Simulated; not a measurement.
Data:

Host crystal: rock-salt ZrN, a metal or without a clear band gap (PBE).

End structure of Sr on the 1x1 (100) surface of rock-salt ZrN (cut with top plane N + Zr), one in a 2x2 cell, started at the site 'bridge N-Zr (span 2.3 Å)':

```xyz
33
Lattice="6.4979 0.0000 0.0000 0.0000 6.4979 0.0000 0.0000 0.0000 26.0000" Properties=species:S:1:pos:R:3 pbc="T T T"
N      0.0000     0.0000     9.5176
N      0.0000     3.2489     9.5176
N      3.2489     0.0000     9.5176
N      3.2489     3.2489     9.5176
Zr     1.6245     1.6245     9.6661
Zr     1.6245     4.8734     9.6661
Zr     4.8734     1.6245     9.6661
Zr     4.8734     4.8734     9.6661
N      1.6245     1.6245    11.8106
N      1.6245     4.8734    11.8106
N      4.8734     1.6245    11.8106
N      4.8734     4.8734    11.8106
Zr     0.0000     0.0000    11.8821
Zr     0.0000     3.2489    11.8821
Zr     3.2489     0.0000    11.8821
Zr     3.2489     3.2489    11.8821
N      0.0019     0.0019    14.2041
N      0.0019     3.2523    14.2037
N      3.2523     0.0019    14.2037
N      3.2521     3.2521    14.2033
Zr     1.6279     1.6279    14.2088
Zr     1.6270     4.8770    14.1145
Zr     4.8770     1.6270    14.1145
Zr     4.8764     4.8764    14.1100
N      1.6281     1.6281    16.5419
N      1.6283     4.8769    16.4213
N      4.8769     1.6283    16.4213
N      4.8780     4.8780    16.4554
Zr    -0.0052    -0.0052    16.3793
Zr    -0.0054     3.2615    16.3791
Zr     3.2615    -0.0054    16.3791
Zr     3.2623     3.2623    16.3790
Sr     1.6310     1.6310    19.1614
```

Model: 33-atom slab, 7.0 Å thick at the start under the adsorbate (thin: gaps and levels are the slab's own), 5x5x1 mesh, Fermi-Dirac 0.1 eV, dipole correction, 16 atoms held, the rest relaxed; held to the start's symmetry, so lower structures may exist; no spin, no spin-orbit, no U, no dispersion correction. At the end it is bonded to N + 4 Zr. In PBE it is, or lies within 0.03 eV of, the lowest of the starts that converged.

A negative adsorption energy means that the adsorbate is more stable on the surface than in its reference.

Question: What is the computed adsorption energy against an atom of fcc Sr (PBE)?

Answer: 43 kJ/mol

Question: What work function of the top face does PBE give?

Answer: 2.49 eV

Question: What is the computed change of the work function (PBE)?

Answer: 0.29 eV

Question: Estimate the change of the step from the bottom to the top vacuum level, against the clean slab that PBE returns for this input.

Answer: 0.24 eV
